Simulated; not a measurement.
Consider a (001) superlattice of 7 double layers of CdTe and 7 of HgTe (both in the zinc blende type), in-plane lattice that of InSb; the cell holds Cd7Te14Hg7.

Levels used, each named beside its values: PBE (plane waves to 420 eV, PAW); r2SCAN (plane waves to 500 eV, PAW). Geometries and values that name no level are of the first. Scalar-relativistic, without spin–orbit coupling; with elements this heavy it can move edges by tenths of an eV. Its k-point mesh 7×7×1, Fermi–Dirac width 0.01 eV.

**Question.** Predict its period and gap.

**Answer.** The period is 46.34 Å and the in-plane lattice vector comes out as 4.696 Å. The strain of bulk CdTe held on this lattice, in plane and along the normal is +0.37 %, then -0.44 %, the PBE gap of the superlattice over the mesh and listed points off it is under 0.05 eV and the r2SCAN gap of the superlattice over the mesh and listed points off it comes out as under 0.05 eV.
